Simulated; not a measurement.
## BaZrO3, response to strain

Base system: BaZrO3 in the cubic perovskite structure (space group Pm-3m, No. 221; a = 4.181 Å). Axes: x, y, z lie along the cube axes.

Strains are applied to the cell and any free atomic positions relax; under biaxial strain the out-of-plane vector relaxes too.

Method: PBEsol, scalar-relativistic without spin-orbit coupling.

Notes on the quantities. band gap: an upper bound: an edge found on the path is not a true extremum; the base alone; in-plane stress: mean in-plane stress (compression positive).

```tsv
case	band gap	in-plane stress	volume per atom
base	3.17 eV	–	14.61 Å³
biaxial strain −3.00 %, plane normal [001], relaxed out of plane	3.13 eV	+12.9 GPa	13.98 Å³
biaxial strain −2.40 %, plane normal [001], relaxed out of plane	3.14 eV	+10.0 GPa	14.10 Å³
biaxial strain −1.80 %, plane normal [001], relaxed out of plane	3.15 eV	+7.2 GPa	14.23 Å³
biaxial strain −1.20 %, plane normal [001], relaxed out of plane	3.16 eV	+4.7 GPa	14.36 Å³
```

No phonon test of stability was made.
